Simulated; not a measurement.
Base system: MgSe in the rock salt structure (space group Fm-3m, No. 225; a = 5.4724 Å). Axes: x, y, z lie along the cube axes.

All numbers come from plane-wave PAW DFT at the r2SCAN level (unnamed code 500 eV), no SOC.

One thing is altered: the cell is compressed by 0.50 % along z with no lateral relaxation, atoms relaxed at fixed cell.

**Question.** Predict the stress tensor and what it implies for the stiffness.

**Answer.** Stress of the strained cell less that of the base (GPa, compression positive):
```
   0.19    0.00    0.00
   0.00    0.19    0.00
   0.00    0.00    0.64
```

Then −Δσ_ii/ε with ε = -0.0050 gives relaxed-ion elastic constants: C33 ≈ 128 GPa.

Whether these cells are dynamically stable was not tested.
